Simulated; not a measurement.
Consider ScCuO2 (space group P6_3/mmc, No. 194; a = 3.203 Å, c = 11.284 Å).

Modification: every lattice vector is shortened by 3.20 %; the atoms relax in the strained cell.

Levels (PAW): PBEsol (420 eV, no SOC); r2SCAN (500 eV, scalar-relativistic without spin-orbit coupling).

The geometry is relaxed with PBEsol.

| Quantity | Value |
|---|---|
| PBEsol pressure | 18.88 GPa |
| PBEsol band gap | 2.32 eV |
| PBEsol gap character | direct at M |

Q: How does going to r2SCAN change the pressure, band gap and gap character?

A: The pressure goes up by 3.53 GPa, from 18.88 GPa to 22.41 GPa; the band gap grows by 0.257 eV to 2.57 eV; the gap character is still direct at M.

Single points use the geometry relaxed with PBEsol. Their cutoffs differ, which shifts pressures a little. Whether these cells are dynamically stable was not tested. No Hubbard U is applied. All final runs are without spin polarisation.
